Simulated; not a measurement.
A self-consistent single point of SnTe (I4mm, 2 atoms in the cell) with the unnamed code.

Method of the run: PBEsol, PAW files made with PBE (plane waves; the unnamed code).

```
SnTe
1.0
    0.00000     3.14420     3.14420
    3.14420     0.00000     3.14420
    3.14420     3.14420     0.00000
Sn Te
1 1
Direct
  0.00795   0.00795   0.99205
  0.50000   0.50000   0.50000
```

Reference input (self-consistent single point, DFT, PBEsol, plane waves, PAW files made with PBE): basis.ecutwfc = 420 eV; kpoints.mp_grid.grid = 7 7 7; hamiltonian.xc = pbesol; hamiltonian.pseudopotentials = {kind: paw} (the program's default PAW files); scf.occupations.method = fermi_dirac; scf.occupations.width = 0.01 eV. This run's input differs from it in these lines:

Unnamed-code input:
```diff
@@ -12,3 +12,3 @@
   mp_grid:
-    grid: [7, 7, 7]
+    grid: [6, 6, 6]
 hamiltonian:
```

Output, abridged:

```
SCF iter   1: F=—  HF=-12852.016636 eV  |F-HF|=—  |Δ(HF+E_count)|=         —  Δρ=1.06e-2  dr2=6.84e-2  ethr=3.10e-3  ⟨swp⟩=7.9  Hψ=3338  notcnv=0
all-band conjugate gradients solve this SCF's bands
preconditioner: auto → none
SCF iter   2: F=—  HF=-12852.010403 eV  |F-HF|=—  |Δ(HF+E_count)|=   6.23e-3  Δρ=5.26e-3  dr2=1.78e-2  ethr=2.28e-4  ⟨swp⟩=2.0  Hψ=928  notcnv=0
SCF iter   3: F=—  HF=-12852.010188 eV  |F-HF|=—  |Δ(HF+E_count)|=   2.14e-4  Δρ=4.18e-4  dr2=6.91e-5  ethr=5.94e-5  ⟨swp⟩=3.4  Hψ=1091  notcnv=0
SCF iter   4: F=—  HF=-12852.010204 eV  |F-HF|=—  |Δ(HF+E_count)|=   1.56e-5  Δρ=1.48e-4  dr2=1.74e-5  ethr=2.30e-7  ⟨swp⟩=2.0  Hψ=1130  notcnv=0
SCF iter   5: F=—  HF=-12852.010199 eV  |F-HF|=—  |Δ(HF+E_count)|=   4.96e-6  Δρ=4.49e-5  dr2=5.85e-7  ethr=5.81e-8  ⟨swp⟩=2.0  Hψ=1020  notcnv=0
SCF iter   6: F=-12852.010200 eV  HF=-12852.010200 eV  |F-HF|=2.04e-8  |Δ(HF+E_count)|=   8.00e-7  Δρ=1.35e-5  dr2=9.85e-8  ethr=3.33e-10  ⟨swp⟩=7.3  Hψ=3083  notcnv=0
SCF 1 converged in 6 iterations: F = -12852.010200 eV  dr2 = 9.85e-8
Free energy (F): -12852.010200 eV
Internal energy: -12852.010199 eV  (E = F + TS)
E sigma→0 (E₀):  -12852.010200 eV
Entropy (-TS):   -0.000000 eV (-0.000 meV/atom)
Fermi energy:    9.666102 eV
--- Forces (eV/Å), atoms counted from 1 ---
  atom   1  Sn     0.00000000    -0.00000000     0.01832270
  atom   2  Te    -0.00000000     0.00000000    -0.01832106
--- Stress (GPa, compression-positive) ---
       -0.030153       0.000000       0.000000
        0.000000      -0.030153       0.000000
        0.000000      -0.000000       0.033684
  P = ⅓ Tr σ = -0.0089 GPa (-0.089 kbar)
  The stress holds the Pulay correction. Without it, at fixed plane waves, as pw.x and ABINIT print it: P = -0.0281 GPa
```

The run converged in 6 iterations. Against the reference run the free energy goes up by 1.5 meV/atom, the pressure hardly changes (-0.05 to -0.01 GPa), the largest force goes from 0.008 to 0.018 eV/Å and changes direction (on 7×7×7 it pulls Sn back to its site, on 6×6×6 it pushes Sn further off), and the gap on the mesh goes from 0.677 to 0.198 eV. The gap change comes from sampling: rock-salt SnTe has its band edges at or near L, a point that the Γ-centred 6×6×6 mesh holds and the 7×7×7 mesh misses. Neither the gap nor the small force is converged with the mesh here.

The starting cell has typed, rounded lattice constants, without a prior relaxation at this level. Its lattice was rescaled by up to half a per cent. The structure is rock salt with the Sn atom moved a little off its site on purpose, which lowers the symmetry to I4mm. Spin-orbit coupling is off. The unnamed code's pressure includes its estimate of the finite-basis (Pulay) stress.
